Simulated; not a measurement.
Surface energy of faces of alpha gallium in PBE and in r2SCAN, in the program (plane waves, PAW). Symmetric slabs relaxed with PBE from ideal cuts in 1x1 cells (the lowest computed cut and spin start of each face; real faces may reconstruct in larger cells); r2SCAN values are single points on them, with the bulk at the same level. No spin-orbit coupling, no U.

```
face   PBE (J/m²)  r2SCAN (J/m²)
-----  ----------  -------------
(010)        0.84           1.15
(100)        0.47           0.60
(101)        0.57           0.77
(110)        0.67           0.82
(111)        0.54           0.78
(120)        0.56              ?
(121)        0.59           0.76
(201)        0.55           0.72
(210)        0.49           0.60
```

**Question.** Fit a straight line y = a·x + b by least squares to the 8 complete rows (x: PBE (J/m²); y: r2SCAN (J/m²)).

**Answer.** the means are x̄ = 0.5900 and ȳ = 0.7750; Σ(x − x̄)² = 0.097800 and Σ(x − x̄)(y − ȳ) = 0.13790, so a = 1.410 and b = ȳ − a·x̄ = -0.057. The largest residual is 0.076.

**Question.** What does the line predict for the withheld row, (120), and what did the calculation give?

**Answer.** the line gives 0.73; the calculation gave 0.75, a miss of 0.02, of the size of the fitted rows' scatter and rounding.

The program is a code for electronic structure.
